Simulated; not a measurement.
**AlAs under a change: x(Ga) = 0.5, 8 atoms, R3m**

The parent structure is AlAs in the zinc blende structure (space group F-43m, No. 216; a = 5.728 Å).

The other end (x = 1) is AlGa in the zinc blende structure (space group F-43m, No. 216; a hypothetical phase, not in the database extracts checked): 25.92 Å³/atom, gap zero; this end may not be an ambient phase.

Modification: a fraction x = 0.5 of the As sites is given to Ga, ordered in a cell of 8 atoms (starting symmetry R3m) and fully relaxed.

Calculations: PBE (PAW, scalar-relativistic without spin-orbit coupling). Γ-centred 14×14×14 mesh, Fermi–Dirac width 0.05 eV, for the changed cell.

```csv
quantity,base,changed,shift
volume per atom,23.50 Å³,24.30 Å³,+0.80 Å³
density,3.60 g/cm³,3.39 g/cm³,-0.21 g/cm³
shortest interatomic distance,2.480 Å,2.430 Å,-0.0509 Å
band gap,1.50 eV,zero,–
mixing energy (to 0.01 eV only: unlike meshes or grids) (against an end that may be hypothetical),–,-0.02 eV/atom,–
deviation of the volume from the linear (Vegard-type) interpolation,–,-1.7 %,–
mean first-shell distances,–,"As–Al 2.436 Å (end compound 2.480 Å), Ga–Al 2.663 Å (end compound 2.563 Å)",–
```

Final structure:

```xyz
8
Lattice="1.9438 1.1222 14.8511 -1.9438 1.1222 14.8511 0.0000 -2.2445 14.8511" Properties=species:S:1:pos:R:3 pbc="T T T"
Ga     0.0000     0.0000    41.8329
As     0.0000     0.0000     8.2298
As     0.0000     0.0000    19.6946
Ga     0.0000     0.0000    31.0749
Al     0.0000     0.0000    44.3567
Al     0.0000     0.0000    10.6762
Al     0.0000     0.0000    22.1507
Al     0.0000     0.0000    33.6122
```

Each cell is one ordered arrangement of few atoms, which overstates ordering effects compared with a random alloy. No phonon test of stability was made. The final runs are not spin-polarised. On relaxation the ordered cell stretched strongly along its threefold axis (hexagonal c from 40.36 to 44.55 Å) and shrank across it (a from 4.12 to 3.89 Å), but it kept the fourfold-coordinated network of zinc blende.
